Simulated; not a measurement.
A computed series for ZnSiP2: point defects

Take an 8-atom supercell of ZnSiP$_{2}$ in the chalcopyrite structure (space group I-42d, No. 122; a = 5.4185 Å, c = 10.5390 Å) at its relaxed geometry as the base.

One neutral defect a cell, atoms relaxed at fixed cell.

Method: PBE (PAW; 420 eV plane waves; no spin-orbit coupling), earlier PAW set.

```tsv
change	largest displacement of a host atom from its site in the perfect cell	pressure
perfect supercell	–	0.0 GPa
P vacancy	0.43 Å	-1.6 GPa
P on a Si site (antisite)	___	0.5 GPa
Ga on a P site, symmetric start	0.18 Å	4.6 GPa
Si vacancy	2.71 Å	-3.0 GPa
Ni on a Zn site	0.14 Å	___
```

### Question
Complete the table.

### Answer

- P on a Si site (antisite), largest displacement of a host atom from its site in the perfect cell: 0.03 Å
- Ni on a Zn site, pressure: -4.5 GPa

Other magnetic orders, which the real material may have, were not ruled out. The cell is small, so the values are those of an ordered compound at a high defect concentration; dilute-limit values will differ. The mesh was chosen for an insulator and is coarse for the gapless case. Defects with a symmetric start kept the site's symmetry and may sit on a saddle; the others started slightly shaken. Seeded moments were not kept for P vacancy, P on a Si site (antisite), Ga on a P site and Si vacancy and more.
